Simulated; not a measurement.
## MnSi: response to strain

Take MnSi (space group P2_13, No. 198; ferromagnetic) as the base.

```
MnSi
1.0
    4.51822     0.00000     0.00000
    0.00000     4.51822     0.00000
    0.00000     0.00000     4.51822
Mn Si
4 4
Direct
  0.13642   0.13642   0.13642
  0.63642   0.36358   0.86358
  0.86358   0.63642   0.36358
  0.36358   0.86358   0.63642
  0.84517   0.84517   0.84517
  0.34517   0.65483   0.15483
  0.15483   0.34517   0.65483
  0.65483   0.15483   0.34517
```

Cartesian axes are those of the cell as printed.

Strains are applied to the cell and any free atomic positions relax; under biaxial strain the out-of-plane vector relaxes too.

Calculations: PBE (plane waves to 420 eV, PAW, no spin-orbit coupling), earlier PAW set.

Notes on the quantities. pressure: mean of the normal stresses, compression positive; energy relative to the base: free energy F.

```csv
variant,pressure,energy relative to the base,largest site moment,space group
base,0.0 GPa,0 meV/atom,0.98 μB,P2_13 (No. 198)
"biaxial strain −4.44 %, plane normal [001], relaxed out of plane",14.8 GPa,+68 meV/atom,0.79 μB,P2_12_12_1 (No. 19)
"biaxial strain −0.88 %, plane normal [001], relaxed out of plane",2.7 GPa,+2.5 meV/atom,0.97 μB,P2_12_12_1 (No. 19)
"biaxial strain −0.57 %, plane normal [001], relaxed out of plane",1.7 GPa,+1.0 meV/atom,0.97 μB,P2_12_12_1 (No. 19)
"biaxial strain +4.18 %, plane normal [001], relaxed out of plane",-10.1 GPa,+50 meV/atom,1.02 μB,P2_12_12_1 (No. 19)
"biaxial strain +0.61 %, plane normal [110], relaxed out of plane",-1.8 GPa,+1.2 meV/atom,1.00 μB,P2_1 (No. 4)
"biaxial strain +0.75 %, plane normal [111], relaxed out of plane",-2.2 GPa,+1.8 meV/atom,1.00 μB,R3 (No. 146)
isotropic strain −1.43 %,9.7 GPa,+14 meV/atom,0.91 μB,P2_13 (No. 198)
isotropic strain +5.15 %,-16.3 GPa,+132 meV/atom,2.03 μB,P2_13 (No. 198)
```

The magnetic state is the one reached from the starting moments; the real material's order can differ, and small cells can't hold many antiferromagnetic ones. Without a gap, meshes like the base's 10×10×10 leave anisotropic stresses uncertain by several tenths of a GPa, and small strain energies with them. Whether these cells are dynamically stable was not tested.

The program is a first-principles code.
